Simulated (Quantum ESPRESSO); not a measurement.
Output of a Quantum ESPRESSO run (abridged):

```
     file In.pbe-dn-kjpaw_psl.1.0.0.UPF: wavefunction(s)  5S 5P 4D renormalized
     file Cu.pbe-dn-kjpaw_psl.1.0.0.UPF: wavefunction(s)  4S 3D renormalized
     file S.pbe-n-kjpaw_psl.1.0.0.UPF: wavefunction(s)  3S 3P renormalized
     Message from routine setup:
     using ibrav=0 with symmetry is DISCOURAGED, use correct ibrav instead
     G-vector sticks info
     --------------------
     sticks:   dense  smooth     PW     G-vecs:    dense   smooth      PW
     Sum        3839    2565    809               106035    57805   10343

     bravais-lattice index     =            0
     lattice parameter (alat)  =      13.0827  a.u.
     unit-cell volume          =    1209.4625 (a.u.)^3
     number of atoms/cell      =            8
     number of atomic types    =            3
     number of electrons       =        72.00
     number of Kohn-Sham states=           43
     kinetic-energy cutoff     =      50.0000  Ry
     charge density cutoff     =     300.0000  Ry
     scf convergence threshold =      1.0E-10
     mixing beta               =       0.7000
     number of iterations used =            8  plain     mixing
     Exchange-correlation= SLA  PW   PBX  PBC
                           (   1   4   3   4   0   0   0)

     crystal axes: (cart. coord. in units of alat)
               a(1) = (  -0.406152   0.406152   0.818585 )
               a(2) = (   0.406152  -0.406152   0.818585 )
               a(3) = (   0.406152   0.406152  -0.818585 )

     reciprocal axes: (cart. coord. in units 2 pi/alat)
               b(1) = (  0.000000  1.231066  0.610810 )
               b(2) = (  1.231066  0.000000  0.610810 )
               b(3) = (  1.231066  1.231066  0.000000 )

     ./In.pbe-dn-kjpaw_psl.1.0.0.UPF
     Pseudo is Projector augmented-wave + core cor, Zval = 13.0
     Shape of augmentation charge: PSQ
     Using radial grid of 1241 points,  6 beta functions with:
     Q(r) pseudized with 0 coefficients

   [... lines left out ...]
         1        In     tau(   1) = (  0.5000000  0.5000000  0.0000000  )
         2        In     tau(   2) = (  0.2500000  0.7500000  0.5000000  )
         3        Cu     tau(   3) = (  0.7500000  0.2500000  0.5000000  )
         4        Cu     tau(   4) = (  0.0000000  0.0000000  0.0000000  )
         5        S      tau(   5) = (  0.8750000  0.9038000  0.5288000  )
         6        S      tau(   6) = (  0.0962000  0.6250000  0.9712000  )
         7        S      tau(   7) = (  0.3750000  0.3462000  0.4712000  )
         8        S      tau(   8) = (  0.6538000  0.1250000  0.0288000  )

     number of k points=    13  Gaussian smearing, width (Ry)=  0.0100
                       cart. coord. in units 2pi/alat
        k(    1) = (   0.0000000   0.0000000   0.0000000), wk =   0.0312500
        k(    2) = (   0.3077666   0.3077666   0.0000000), wk =   0.1250000
        k(    3) = (  -0.6155331  -0.6155331   0.0000000), wk =   0.0625000
   [... 10 lines left out ...]

     Dense  grid:   106035 G-vectors     FFT dimensions: (  80,  80,  80)

     Smooth grid:    57805 G-vectors     FFT dimensions: (  60,  60,  60)

     Initial potential from superposition of free atoms

     starting charge      71.9922, renormalised to      72.0000
     Self-consistent Calculation

     iteration #  1     ecut=    50.00 Ry     beta= 0.70
     Davidson diagonalization with overlap

---- Real-time Memory Report at c_bands before calling an iterative solver
           407 MiB given to the printing process from OS
           169 MiB allocation reported by mallinfo(arena+hblkhd)
------------------
     ethr =  1.00E-02,  avg # of iterations =  3.8

     Threshold (ethr) on eigenvalues was too large:
     Diagonalizing with lowered threshold

     Davidson diagonalization with overlap

---- Real-time Memory Report at c_bands before calling an iterative solver
           492 MiB given to the printing process from OS
           195 MiB allocation reported by mallinfo(arena+hblkhd)
------------------
     ethr =  5.61E-04,  avg # of iterations =  2.0

     total energy              =   -1513.01486103 Ry
     estimated scf accuracy    <       0.37356616 Ry

     iteration #  2     ecut=    50.00 Ry     beta= 0.70
     Davidson diagonalization with overlap

   [... lines left out ...]
------------------
     ethr =  5.19E-04,  avg # of iterations =  2.0

     total energy              =   -1513.14092934 Ry
     estimated scf accuracy    <       0.34553696 Ry

   [... 9 blocks of this kind left out ...]

     iteration # 13     ecut=    50.00 Ry     beta= 0.70
     Davidson diagonalization with overlap

---- Real-time Memory Report at c_bands before calling an iterative solver
           514 MiB given to the printing process from OS
           215 MiB allocation reported by mallinfo(arena+hblkhd)
------------------
     ethr =  5.41E-12,  avg # of iterations =  1.1

     total energy              =   -1513.17809214 Ry
     estimated scf accuracy    <          1.1E-09 Ry

     iteration # 14     ecut=    50.00 Ry     beta= 0.70
     Davidson diagonalization with overlap

---- Real-time Memory Report at c_bands before calling an iterative solver
           514 MiB given to the printing process from OS
           215 MiB allocation reported by mallinfo(arena+hblkhd)
------------------
     ethr =  1.54E-12,  avg # of iterations =  4.2
     End of self-consistent calculation

          k = 0.0000 0.0000 0.0000 (  7181 PWs)   bands (ev):

    -8.3139  -8.3048  -8.3048  -8.0573  -8.0389  -8.0389  -7.9774  -7.9739
    -7.9511  -7.9456  -7.0646  -5.5854  -5.5612  -5.5612   0.3030   1.0298
     1.8735   2.4826   2.5680   2.9803   2.9803   3.2668   3.2668   3.6126
     3.6126   3.6830   5.0193   5.0447   5.1409   5.4164   5.4164   5.4226
     5.5506   6.7168   6.8177   6.8177   6.8419   8.9524   8.9918  10.7374
    10.7374  11.6294  11.6749

     occupation numbers
     1.0000   1.0000   1.0000   1.0000   1.0000   1.0000   1.0000   1.0000
     1.0000   1.0000   1.0000   1.0000   1.0000   1.0000   1.0000   1.0000
     1.0000   1.0000   1.0000   1.0000   1.0000   1.0000   1.0000   1.0000
     1.0000   1.0000   1.0000   1.0000   1.0000   1.0000   1.0000   1.0000
     1.0000   0.9634   0.7713   0.7713   0.6883   0.0000   0.0000   0.0000
     0.0000   0.0000   0.0000

          k = 0.3078 0.3078 0.0000 (  7229 PWs)   bands (ev):

    -8.3266  -8.3238  -8.2785  -8.0985  -8.0533  -8.0453  -7.9718  -7.9654
    -7.9511  -7.9488  -6.7093  -5.7653  -5.7313  -5.5800   0.4410   0.7927
     1.6921   2.4104   2.4619   2.8730   3.1467   3.2773   3.3821   3.4805
     3.7307   3.8276   5.1261   5.1870   5.2585   5.2854   5.4756   5.7055
     5.7244   5.8555   6.3988   6.7037   8.1488   8.9211   9.9437  10.4703
    10.8377  11.0283  11.6843

     occupation numbers
     1.0000   1.0000   1.0000   1.0000   1.0000   1.0000   1.0000   1.0000
     1.0000   1.0000   1.0000   1.0000   1.0000   1.0000   1.0000   1.0000
     1.0000   1.0000   1.0000   1.0000   1.0000   1.0000   1.0000   1.0000
     1.0000   1.0000   1.0000   1.0000   1.0000   1.0000   1.0000   1.0000
     1.0000   1.0000   1.0000   0.9731   0.0000   0.0000   0.0000   0.0000
     0.0000   0.0000   0.0000

   [... 11 blocks of this kind left out ...]

     the Fermi energy is     6.8892 ev

!    total energy              =   -1513.17809214 Ry
     estimated scf accuracy    <          2.0E-12 Ry
     smearing contrib. (-TS)   =      -0.00033554 Ry
     internal energy E=F+TS    =   -1513.17775660 Ry

   [... lines left out ...]
      -> PAW hartree energy PS =    -431.20549988 Ry
      -> PAW xc energy AE      =   -1108.72055336 Ry
      -> PAW xc energy PS      =     196.81260493 Ry
      -> total E_H with PAW    =     177.42677305 Ry
      -> total E_XC with PAW   =   -1114.09454802 Ry

     convergence has been achieved in  14 iterations

     Forces acting on atoms (cartesian axes, Ry/au):

     atom    1 type  1   force =     0.00000000    0.00000000    0.00000000
     atom    2 type  1   force =     0.00000000    0.00000000   -0.00000000
     atom    3 type  2   force =     0.00000000    0.00000000    0.00000000
     atom    4 type  2   force =    -0.00000000    0.00000000   -0.00000000
     atom    5 type  3   force =     0.00141007    0.00000000    0.00000000
     atom    6 type  3   force =     0.00000000   -0.00141007    0.00000000
     atom    7 type  3   force =    -0.00141007   -0.00000000    0.00000000
     atom    8 type  3   force =    -0.00000000    0.00141007    0.00000000

     Total force =     0.002820     Total SCF correction =     0.000002

          total   stress  (Ry/bohr**3)                   (kbar)     P=      -20.85
  -0.00014070   0.00000000   0.00000000          -20.70        0.00        0.00
   0.00000000  -0.00014070   0.00000000            0.00      -20.70        0.00
   0.00000000   0.00000000  -0.00014385            0.00        0.00      -21.16

   JOB DONE.
```

Reconstruct the input of this run.

Other spellings and defaults could give the same log, and not every line can be read from it. The input that was run (DFT, PBE, plane waves, PSlibrary PAW (PBE) pseudopotentials):

```fortran
&CONTROL
    calculation = 'scf'
    prefix = 'pwscf'
    outdir = './tmp'
    pseudo_dir = './'
    verbosity = 'high'
    tprnfor = .true.
    tstress = .true.
/
&SYSTEM
    ibrav = 0
    nat = 8
    ntyp = 3
    ecutwfc = 50
    ecutrho = 300
    occupations = 'smearing'
    smearing = 'gauss'
    degauss = 0.0099958
/
&ELECTRONS
    conv_thr = 1.0d-10
    mixing_beta = 0.7
/
ATOMIC_SPECIES
In   114.8180  In.pbe-dn-kjpaw_psl.1.0.0.UPF
Cu    63.5460  Cu.pbe-dn-kjpaw_psl.1.0.0.UPF
S     32.0600  S.pbe-n-kjpaw_psl.1.0.0.UPF
CELL_PARAMETERS {angstrom}
  -2.811816000     2.811816000     5.667115000
   2.811816000    -2.811816000     5.667115000
   2.811816000     2.811816000    -5.667115000
ATOMIC_POSITIONS {crystal}
In    0.500000000    0.500000000    0.000000000
In    0.250000000    0.750000000    0.500000000
Cu    0.750000000    0.250000000    0.500000000
Cu    0.000000000    0.000000000    0.000000000
S     0.875000000    0.903800000    0.528800000
S     0.096200000    0.625000000    0.971200000
S     0.375000000    0.346200000    0.471200000
S     0.653800000    0.125000000    0.028800000
K_POINTS {automatic}
4 4 4  0 0 0
```

The starting cell comes from a database of computed structures (which also holds hypothetical and non-ambient phases and stackings), without a prior relaxation at this level. Its lattice was rescaled by a random factor within 2.5 % of one. Spin polarisation is off. The run gives no clean gap (levels at the Fermi energy touch, overlap or are partly filled at this smearing), which alone does not show that the compound is a metal.
